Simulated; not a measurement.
Start of a relaxation of a free linear chain of Ga atoms:

```
CELL_PARAMETERS angstrom
     11.00000     0.00000     0.00000
      0.00000    11.00000     0.00000
      0.00000     0.00000     5.20000
ATOMIC_POSITIONS crystal
  Ga 0.50000 0.50000 0.00000
  Ga 0.50000 0.50000 0.50000
```

All values below come from PBE (plane waves to 420 eV, PAW). Mesh 1×1×58. No spin polarisation, so a magnetic state wasn't tested. Periodic along z alone, with about 11 Å of vacuum beside it. A hypothetical model. Fermi–Dirac width 0.02 eV. The period is free, but symmetry keeps the chain straight and evenly spaced, so zigzag and paired chains weren't tested.

Task: What does it relax into, and how much energy is released?

Result: The free energy falls by 0.032 eV a period.

```
CELL_PARAMETERS angstrom
     11.00000     0.00000     0.00000
      0.00000    11.00000     0.00000
      0.00000     0.00000     4.89800
ATOMIC_POSITIONS crystal
  Ga 0.50000 0.50000 0.00000
  Ga 0.50000 0.50000 0.50000
```
